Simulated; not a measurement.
Start from MgSe in the rock salt structure (space group Fm-3m, No. 225; a = 5.391 Å). Axes: x, y, z lie along the cube axes.

It is then changed as follows: uniaxial strain ε_zz = +3.00 %, all other strain components held at zero, atoms relaxed at fixed cell.

Calculations: LDA, spin-orbit coupling left out.

Question: Give the band edges at the high-symmetry points of the new zone, measured from its valence-band maximum.

Answer: 
```
point  valence edge (eV)  conduction edge (eV)
-----  -----------------  --------------------
Γ                   0.00                  2.31
X                  -1.80                  1.54
P                  -2.54                  4.16
N                  -0.63                  3.61
M                  -1.80                  1.68
S                  -1.42                  3.05
S₀                 -1.42                  3.05
R                  -2.76                  4.37
G                  -2.76                  4.37
```

The gap is 1.54 eV, indirect, Γ → X.

Stability against distortions was not tested. Labels are those of the standard path for the cell's own space group.
